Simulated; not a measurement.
## The (110) surface of fcc Ir in its 1x1 cell (the real clean face reconstructs), outermost plane spacing 1.37 Å in the ideal cut

Computed with PBE (plane waves to 420 eV, PAW).

Slab: 8 atoms, 9.6 Å thick at the start (thin: gaps and levels are the slab's own); k 14x10x1, smearing 0.1 eV, dipole-corrected; all atoms relaxed; held to the start's symmetry, so lower structures may exist; no spin, no spin-orbit, no U.

* **surface energy (mean of both faces)**: 178 meV/Å^2
* **surface energy before relaxation**: 3.07 J/m²
* **work function of the top face**: 4.86 eV
* **energy released by relaxation**: 0.29 eV
* **cost**: very roughly 3 core-minutes
